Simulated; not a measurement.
Start from a 10-atom supercell of SrTiO$_{3}$ in the cubic perovskite structure (space group Pm-3m, No. 221; a = 3.936 Å) at its relaxed geometry.

Level of theory: PBE, no spin-orbit coupling, earlier PAW set.

Base values:

| Quantity | Result |
|---|---|
| Mean distance from the defect site to its nearest host atoms | 197 pm |
| Pressure | 0.0 GPa |

The change: a neutral Ti vacancy, atoms relaxed at fixed cell, starting from a slightly rattled geometry.

Problem. What happens to the largest displacement of a host atom from its site in the perfect cell?

Solution. The largest displacement of a host atom from its site in the perfect cell comes out as 0.10 Å.

Problem. Estimate the effect on the mean distance from the defect site to its nearest host atoms.

Solution. The mean distance from the defect site to its nearest host atoms rises by 5 pm, from 197 pm to 202 pm.

Problem. Estimate the effect on the pressure.

Solution. The pressure goes from zero to 1.0 GPa.

Other magnetic orders, which the real material may have, were not ruled out. The cell is small, so the values are those of an ordered compound at a high defect concentration; dilute-limit values will differ. The mesh was chosen for an insulator and is coarse for the gapless case. No Hubbard U is applied, and correlation can decide whether such a compound is a metal. Spin-polarised in the final run: Ti vacancy; the other runs are not. Many cubic perovskites are stable only at high temperature; tilts and polar distortions were not tested. The defect cell is spin-polarised and ends with 4.0 μB.
